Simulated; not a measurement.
Base system: LiNbO₃ (space group R3c, No. 161).

```xyz
10
Lattice="2.5949 1.4982 4.6721 -2.5949 1.4982 4.6721 0.0000 -2.9964 4.6721" Properties=species:S:1:pos:R:3 pbc="T T T"
Li     0.0000     0.0000     9.8484
Li     0.0000     0.0000     2.8402
Nb     0.0000     0.0000    13.7895
Nb     0.0000     0.0000     6.7813
O     -0.6425     1.4589     8.2382
O      1.5847    -0.1730     8.2382
O     -0.9422    -1.2859     8.2382
O      1.0102     1.3252     5.9021
O      0.6425    -1.5375     5.9021
O     -1.6528     0.2123     5.9021
```

Cartesian axes are those of the cell as printed.

Calculations: plane-wave PAW DFT at the PBE level (unnamed code 420 eV), without spin-orbit coupling, earlier PAW set.

Perturbation: the cell is compressed by 4.19 % along y with no lateral relaxation; the atoms relax in the strained cell.

Problem. Predict the stress tensor and what it implies for the stiffness.

Solution. Stress of the strained cell less that of the base (GPa, compression positive):
```
   2.75    0.00    0.00
   0.00    8.93   -0.39
   0.00   -0.39    3.01
```

Then −Δσ_ii/ε with ε = -0.0419 gives secant stiffness values (nonlinear terms included at this strain): C22 ≈ 213 GPa, C12 ≈ 66 GPa and C23 ≈ 72 GPa.

As a check, the harmonic strain energy −½ V₀ Δσ:ε is 13 meV/atom; the computed energy rise is 12 meV/atom.

Whether these cells are dynamically stable was not tested.
